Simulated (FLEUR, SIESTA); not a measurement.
A FLEUR input for a self-consistent single point of MgF2 (P1, 6 atoms in the cell) (DFT, PBEsol, all-electron FLAPW (FLEUR), scalar-relativistic valence):

Input of the input generator:

```
MgF2 crystal
&input film=f /
4.6152000000 0.0000000000 0.0000000000
0.0000000000 4.6152000000 0.0000000000
0.0000000000 0.0000000000 3.0477800000
1.8897261246
1.0 1.0 1.0

6
12 0.4871960000 0.4746000000 0.5297890000
12 0.0080330000 -0.0035090000 -0.0212410000
9 0.6932700000 0.6968770000 -0.0058340000
9 0.3077220000 0.3395910000 0.0131360000
9 0.7958500000 0.2075070000 0.4897170000
9 0.2079290000 0.7849340000 0.4944330000

&comp jspins=1 /
&exco xctyp='PBEs' /
&kpt div1=4 div2=4 div3=6 gamma=t /
&end /
```

```xml
<?xml version="1.0" encoding="UTF-8" standalone="no"?>
<fleurInput fleurInputVersion="0.39">
   <comment>
      MgF2 crystal                                                                                        
   </comment>
   <calculationSetup>
      <cutoffs Kmax="4.1" Gmax="12.3" GmaxXC="12.3" numbands="0"/>
      <scfLoop itmax="100" minDistance="0.00001" maxIterBroyd="99" imix="Anderson" alpha="0.05" precondParam="0.0" spinf="2.0"/>
      <coreElectrons ctail="T" frcor="F" kcrel="0" coretail_lmax="0"/>
      <xcFunctional name="PBEs" relativisticCorrections="F"/>
      <magnetism jspins="1"/>
      <soc l_soc="F" theta="0.0" phi="0.0" spav="F"/>
      <expertModes spex="0" secvar="F"/>
      <geometryOptimization l_f="T" forcealpha="1.0" forcemix="BFGS" epsdisp="0.00001" epsforce="0.00001"/>
      <ldaU l_linMix="F" mixParam="0.05" spinf="1.0"/>
   </calculationSetup>
   <cell>
      <bzIntegration valenceElectrons="48.0" mode="hist" fermiSmearingEnergy="0.00073499">
         <kPointListSelection listName="default-1"/>
         <!-- k-points included here -->
         <xi:include xmlns:xi="http://www.w3.org/2001/XInclude" href="kpts.xml"> </xi:include>
      </bzIntegration>
      <!-- symmetry operations included here -->
      <xi:include xmlns:xi="http://www.w3.org/2001/XInclude" href="sym.xml"> </xi:include>
      <bulkLattice scale="1.0">
         <bravaisMatrix>
            <row-1>    8.7214640102539196     0.0000000000000000     0.0000000000000000</row-1>
            <row-2>    0.0000000000000000     8.7214640102539196     0.0000000000000000</row-2>
            <row-3>    0.0000000000000000     0.0000000000000000     5.7594694880333872</row-3>
         </bravaisMatrix>
      </bulkLattice>
   </cell>
   <atomSpecies>
      <species name="Magnesium (Mg)" element="Mg" atomicNumber="12">
         <mtSphere radius="1.67" gridPoints="589" logIncrement="0.019"/>
         <atomicCutoffs lmax="6" lnonsphr="4"/>
         <electronConfig flipSpins="F">
            <coreConfig>(1s1/2)</coreConfig>
            <valenceConfig>(2s1/2) (2p1/2) (2p3/2) (3s1/2)</valenceConfig>
         </electronConfig>
         <energyParameters s="3" p="3" d="3" f="4"/>
         <lo type="SCLO" l="0" n="2" eDeriv="0"/>
         <lo type="SCLO" l="1" n="2" eDeriv="0"/>
      </species>
      <species name="Fluorine (F)" element="F" atomicNumber="9">
         <mtSphere radius="1.44" gridPoints="509" logIncrement="0.021"/>
         <atomicCutoffs lmax="6" lnonsphr="4"/>
         <electronConfig flipSpins="F">
            <coreConfig>(1s1/2)</coreConfig>
            <valenceConfig>(2s1/2) (2p1/2) (2p3/2)</valenceConfig>
            <stateOccupation state="(2p1/2)" spinUp="0.8333333333333" spinDown="0.8333333333333"/>
            <stateOccupation state="(2p3/2)" spinUp="1.6666666666667" spinDown="1.6666666666667"/>
         </electronConfig>
         <energyParameters s="2" p="2" d="3" f="4"/>
      </species>
   </atomSpecies>
   <atomGroups>
      <atomGroup species="Magnesium (Mg)">
         <relPos label="                   1">.4871960000 .4746000000 -.4702110000</relPos>
         <force calculate="T" relaxXYZ="TTT"/>
      </atomGroup>
      <atomGroup species="Magnesium (Mg)">
         <relPos label="                   2">.0080330000 -.0035090000 -.0212410000</relPos>
         <force calculate="T" relaxXYZ="TTT"/>
      </atomGroup>
      <atomGroup species="Fluorine (F)">
         <relPos label="                   3">-.3067300000 -.3031230000 -.0058340000</relPos>
         <force calculate="T" relaxXYZ="TTT"/>
      </atomGroup>
      <atomGroup species="Fluorine (F)">
         <relPos label="                   4">.3077220000 .3395910000 .0131360000</relPos>
         <force calculate="T" relaxXYZ="TTT"/>
      </atomGroup>
      <atomGroup species="Fluorine (F)">
         <relPos label="                   5">-.2041500000 .2075070000 .4897170000</relPos>
         <force calculate="T" relaxXYZ="TTT"/>
      </atomGroup>
      <atomGroup species="Fluorine (F)">
         <relPos label="                   6">.2079290000 -.2150660000 .4944330000</relPos>
         <force calculate="T" relaxXYZ="TTT"/>
      </atomGroup>
   </atomGroups>
   <output dos="F" band="F" slice="F">
      <checks vchk="F" cdinf="F"/>
      <bandDOS minEnergy="-.5*Htr" maxEnergy="0.5*Htr" sigma="0.015" storeEVData="T"/>
      <vacuumDOS vacdos="F" integ="F" star="F" nstars="0" locx1="0.0" locy1="0.0" locx2="0.0" locy2="0.0" nstm="0" tworkf="0.0"/>
      <unfoldingBand unfoldBand="F" supercellX="1" supercellY="1" supercellZ="1"/>
      <plotting iplot="0" polar="F">
         <plot TwoD="T" vec1="  1.0  0.0  0.0" vec2="  0.0  1.0  0.0" vec3="  0.0  0.0  1.0" zero="  0.0  0.0  0.0" file="plot"/>
      </plotting>
      <chargeDensitySlicing numkpt="0" minEigenval="0.0" maxEigenval="0.0" nnne="0" pallst="F"/>
      <specialOutput eonly="F"/>
      <magneticCircularDichroism mcd="F" energyLo="-10.0" energyUp="0.0"/>
   </output>
  <!-- We include the file relax.xml here to enable relaxations (see documentation) -->
  <xi:include xmlns:xi="http://www.w3.org/2001/XInclude" href="relax.xml"> <xi:fallback/> </xi:include>
</fleurInput>
```

Q: Write the same calculation as an input for SIESTA.

A: This is the input that was run; spellings and numerical settings could be chosen otherwise.

```
# files in the folder: Mg.psml F.psml (PseudoDojo PBEsol standard)
SystemName  MgF2
SystemLabel MgF2

NumberOfAtoms                6
NumberOfSpecies              2
%block ChemicalSpeciesLabel
  1 12 Mg
  2 9 F
%endblock ChemicalSpeciesLabel
LatticeConstant              4.615200 Ang
%block LatticeVectors
     1.000000000    0.000000000    0.000000000
     0.000000000    1.000000000    0.000000000
     0.000000000    0.000000000    0.660378748
%endblock LatticeVectors
AtomicCoordinatesFormat      Ang
%block AtomicCoordinatesAndAtomicSpecies
     2.248506979    2.190373920    1.614680318  1
     0.037073902   -0.016194737   -0.064737895  1
     3.199579704    3.216226730   -0.017780749  2
     1.420198574    1.567280383    0.040035638  2
     3.673006920    0.957686306    1.492549678  2
     0.959633921    3.622627397    1.506923009  2
%endblock AtomicCoordinatesAndAtomicSpecies

XC.functional                GGA
XC.authors                   PBEsol
PAO.BasisSize                DZP
PAO.EnergyShift              0.005 Ry
MeshCutoff                   350 Ry
%block kgrid.MonkhorstPack
    4   0   0  0.0
    0   4   0  0.0
    0   0   6  0.0
%endblock kgrid.MonkhorstPack
OccupationFunction           FD
ElectronicTemperature        0.02 eV

MaxSCFIterations             150
SCF.Mixer.Method             Pulay
SCF.Mixer.Weight             0.1
SCF.Mixer.History            8
SCF.DM.Tolerance             1.0E-05
Diag.ParallelOverK           true
WriteForces                  true
Charge.Mulliken              end
```

Basis settings and potentials, where a program has them, do not carry over. This input uses DFT, GGA PBEsol, numerical atomic orbitals DZP, PseudoDojo PBEsol standard norm-conserving potentials (rewritten from UPF to PSML).

The starting cell comes from a database of computed structures (which also holds hypothetical and non-ambient phases and stackings), without a prior relaxation at this level. Its atoms were displaced at random from the sites of space group no. 136.
